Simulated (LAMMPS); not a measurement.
Impacts with the tilt varied (azimuth 22°, or 0° at normal incidence); first case: 38 independent impacts of a 200 eV Si atom on a fresh (001) slab of C (diamond structure) at 300 K, 0° from the normal (azimuth 0°), each followed for 5.2 ps in a slab 38 Å deep.

Method: classical MD, pair style tersoff/zbl, file SiC.tersoff.zbl; code LAMMPS.

```
tilt (°)          sputter yield  vacant sites below 4 Å  mean depth of stopped ions  reflected
--------  ---------------------  ----------------------  --------------------------  ---------
0         0.08 ± 0.04 atoms/ion             0.03 ± 0.03                 2.4 ± 0.3 Å    0 of 38
7         0.11 ± 0.06 atoms/ion             0.04 ± 0.04                 1.9 ± 0.2 Å    0 of 28
45          1.2 ± 0.1 atoms/ion                       0                 0.7 ± 0.2 Å    0 of 32
```

Caution: no electronic stopping, which lengthens ranges.

Caution: depths under zero lie above the old surface, and vacant sites are counted after a short relaxation and only deeper than 4 Å, so the column leaves out damage in the top layers, where most of the ions stop.

Caution: the (001) face starts bulk-cut, without dimer rows.

Errors shown are sampling errors alone.
